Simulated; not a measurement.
**Magnetic orders in cubic anti-perovskite Mn3GeN**

Base system: Mn3GeN in the anti-perovskite structure (space group Pm-3m, No. 221; ferromagnetic; an idealised cubic cell of a known compound, whose room-temperature form is distorted).

```
Mn3GeN
1.0
    3.71617     0.00000     0.00000
    0.00000     3.71617     0.00000
    0.00000     0.00000     3.71617
Ge N Mn
1 1 3
Cartesian
  0.00000   0.00000   0.00000
  1.85808   1.85808   1.85808
  0.00000   1.85808   1.85808
  1.85808   1.85808   0.00000
  1.85808   0.00000   1.85808
```

Each order is relaxed in cell and atoms; arrows give the starting signs on the magnetic atoms.

All numbers come from Kohn–Sham DFT with the PBEsol functional, run with PAW and 420 eV plane waves, spin-orbit coupling left out.

Before the change:

- Largest site moment = 0.65 μB

Problem. The aim is a largest site moment between 1.43 μB and 1.71 μB. Which of these changes reaches it?
(A) ↑↑↑↓↓↓ start, q = (1/2, 1/2, 1/2), 10 atoms
(B) ↑↑↓↓↑↓ start, q = (0, 0, 1/2), 10 atoms
(C) ↑↓↑↓↑↓ start, q = (0, 1/2, 1/2), 10 atoms

Solution. B, ↑↑↓↓↑↓ start, q = (0, 0, 1/2), 10 atoms. It gives 1.57 μB; ↑↑↑↓↓↓ start, q = (1/2, 1/2, 1/2), 10 atoms gives 1.16 μB; ↑↓↑↓↑↓ start, q = (0, 1/2, 1/2), 10 atoms gives 1.02 μB. Changes not listed may reach it too

The magnetic state is the one reached from the starting moments; the real material's order can differ, and small cells can't hold many antiferromagnetic ones. Stability against distortions was not tested.
